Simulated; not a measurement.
Results of PBE-D4 (PAW) for antifluorite K2Te.

Numerical settings: plane-wave cutoff 500 eV, scalar-relativistic PAW data made under PBE.

Computed at the level's own relaxed cell.

**Question.** Estimate the volume per atom and lattice parameter a that the calculation returns.

**Answer.** 
volume per atom: 45.06 Å³/atom
lattice parameter a: 8.147 Å

Note: the relaxation could not lower the start's symmetry, so the cell can be a saddle point above a distorted one.

Spin–orbit coupling is not included.

Computed values are for the static lattice.

The program is an electronic-structure code.
